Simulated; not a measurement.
**Silicon (111): free slab of 20 atomic planes, H on every dangling bond of both faces**

Computed with PBE (plane waves to 420 eV, PAW).

Slab: 22 atoms, 32.2 Å thick at the start with caps and adatoms; k 9x9x1, smearing 0.025 eV, dipole-corrected; all atoms relaxed; held to the start's symmetry, so lower structures may exist; no spin, no spin-orbit, no U.

- gap of the slab on its k-mesh: 0.74 eV
- highest filled level below the top vacuum level: 4.69 eV
- energy released by relaxation: 0.016 eV
- cost: about 120 core-seconds (a rough figure)
